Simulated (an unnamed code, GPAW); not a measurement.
A GPAW input for a self-consistent single point of CsRuF6 (R-3m, 8 atoms in the cell) (DFT LDA (Perdew-Wang 92)+U, plane waves, GPAW PAW datasets LDA (gpaw-data 1.0.1)):

```python
from ase import Atoms
from ase.units import GPa
from gpaw import GPAW, PW, FermiDirac

atoms = Atoms(['Cs', 'Ru', 'F', 'F', 'F', 'F', 'F', 'F'],
              cell=[[4.055427, 2.341402, 2.685701],
                    [-4.055427, 2.341402, 2.685701],
                    [0.000000, -4.682804, 2.685701]],
              scaled_positions=[[0.500000, 0.500000, 0.500000],
                                [0.000000, 0.000000, 0.000000],
                                [0.248765, 0.248765, 0.918530],
                                [0.751235, 0.751235, 0.081470],
                                [0.918530, 0.248765, 0.248765],
                                [0.081470, 0.751235, 0.751235],
                                [0.248765, 0.918530, 0.248765],
                                [0.751235, 0.081470, 0.751235]],
              pbc=True)

atoms.set_initial_magnetic_moments([0.0, 2.0, 0.0, 0.0, 0.0, 0.0, 0.0, 0.0])

calc = GPAW(spinpol=True,
            mode=PW(900),
            xc='LDA',
            setups={'Ru': ':d,6.0'},
            kpts=(3, 3, 3),
            occupations=FermiDirac(0.05),
            nbands=-8,
            convergence={'density': 1e-05, 'bands': -6},
            symmetry={'symmorphic': False, 'tolerance': 0.0005},
            maxiter=120,
            txt='-')

atoms.calc = calc

energy = atoms.get_potential_energy()
print('Energy (eV):', round(energy, 6))
forces = atoms.get_forces()
print('Forces (eV/Ang):')
print(forces.round(5))
stress = atoms.get_stress()
print('Stress (GPa, Voigt):', (stress / GPa).round(4))
```

Q: Translate this input to the unnamed code.

A: This is the input that was run; spellings and numerical settings could be chosen otherwise.

Unnamed-code input:
```yaml
# CsRuF6
crystal:
  lattice:
    - [4.055427, 2.341402, 2.685701]
    - [-4.055427, 2.341402, 2.685701]
    - [0.000000, -4.682804, 2.685701]
  atoms:
    - { symbol: Cs, position: [0.500000, 0.500000, 0.500000] }
    - { symbol: Ru, position: [0.000000, 0.000000, 0.000000], spin: 2.0 }
    - { symbol: F, position: [0.248765, 0.248765, 0.918530] }
    - { symbol: F, position: [0.751235, 0.751235, 0.081470] }
    - { symbol: F, position: [0.918530, 0.248765, 0.248765] }
    - { symbol: F, position: [0.081470, 0.751235, 0.751235] }
    - { symbol: F, position: [0.248765, 0.918530, 0.248765] }
    - { symbol: F, position: [0.751235, 0.081470, 0.751235] }
kpoints:
  mp_grid: { grid: [3, 3, 3] }
hamiltonian:
  xc: lda
  pseudopotentials: { paw: { folder: ./paw }, kind: paw }
  hubbard:
    sites:
      - { species: Ru, l: d, u_eff: 6.0 }
    projectors: ortho-atomic
magnetization:
  spin_polarized: true
scf:
  occupations: { method: fermi_dirac, width: 0.05 }
output:
  forces: true
  eigenvalues: true
  stress: true
```

Basis settings and potentials, where a program has them, do not carry over. This input uses DFT, LDA (PW92)+U, plane waves, PAW files made with PBE. Both programs use the PW92 parametrisation here, but the same U acts on different d projectors (GPAW: within the PAW spheres; the unnamed code: orthogonalised atomic orbitals), so the two inputs are not equivalent: the gap comes out at 3.8 eV in GPAW and 2.6 eV in the unnamed code.

The starting cell comes from a database of computed structures (which also holds hypothetical and non-ambient phases and stackings), without a prior relaxation at this level. Its lattice was rescaled by a random factor within 2.5 % of one.
